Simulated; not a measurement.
Abridged output:

```
Pseudopotential: Te, paw, valence charge 16
Pseudopotential: Si, paw, valence charge 4
Crystal: 3 atoms, lattice volume = 67.011 Å³
Basis set: ecut = 420 eV, 1335 PW (Γ), exchange–correlation on 90×90×90 points (8 copies of the dense FFT grid, shifted against one another)
Bands: 16, of which v1, the nominal top of the filled ones, is band 12 counted from 1 (11 counted from 0)
Symmetry: 16 space group operations
k-points: 550 of 6859
Functional: x = pbesol(κ = 0.804, μ = 0.12345679012345678), c = pbesol(β = 0.046)
SCF iter   1: F=—  HF=-8143.585937 eV  |F-HF|=—  |Δ(HF+E_count)|=         —  Δρ=2.26e-3  dr2=4.35e-3  ethr=1.77e-3  ⟨swp⟩=6.2  Hψ=53602  notcnv=0
SCF iter   2: F=—  HF=-8143.584657 eV  |F-HF|=—  |Δ(HF+E_count)|=   1.28e-3  Δρ=1.42e-3  dr2=1.70e-3  ethr=1.81e-5  ⟨swp⟩=1.9  Hψ=15181  notcnv=0
SCF 1 converged in 8 iterations: F = -8143.584319 eV  dr2 = 2.17e-10
SCF converged after 8 iterations
Free energy (F): -8143.584319 eV
Internal energy: -8143.573225 eV  (E = F + TS)
E sigma→0 (E₀):  -8143.578772 eV
Entropy (-TS):   -0.011094 eV (-3.698 meV/atom)
Fermi energy:    8.575198 eV
--- Forces (eV/Å), atoms counted from 1 ---
  atom   1  Te     0.00000000     0.00000000    -0.00000000
  atom   2  Si    -0.00000000    -0.00000000    -0.00000023
  atom   3  Si    -0.00000000     0.00000000     0.00000023
--- Stress (GPa, compression-positive) ---
        0.001740      -0.000000       0.000000
       -0.000000       0.001740       0.000000
        0.000000       0.000000      -0.003417
  P = ⅓ Tr σ = 0.0000 GPa (0.000 kbar)
```

Q: What was computed, and what are the main results?

A: Si2Te, 3 atoms in the cell, with DFT with PBEsol, PAW potentials and a 420 eV plane-wave cutoff, no spin-orbit coupling. The last SCF converged to F = -8143.584319 eV, or -2714.5281 eV per atom, at a pressure of 0.00 GPa. The total energy compares only with runs of the same code, potentials and settings.

No phonon test of stability was made. The final runs are not spin-polarised. The cell was made from WSi2 by this change: W → Te; the result is a hypothetical phase, not in the database extracts checked. Si2Te changed shape or symmetry markedly on relaxing and may have left the parent's structure type.
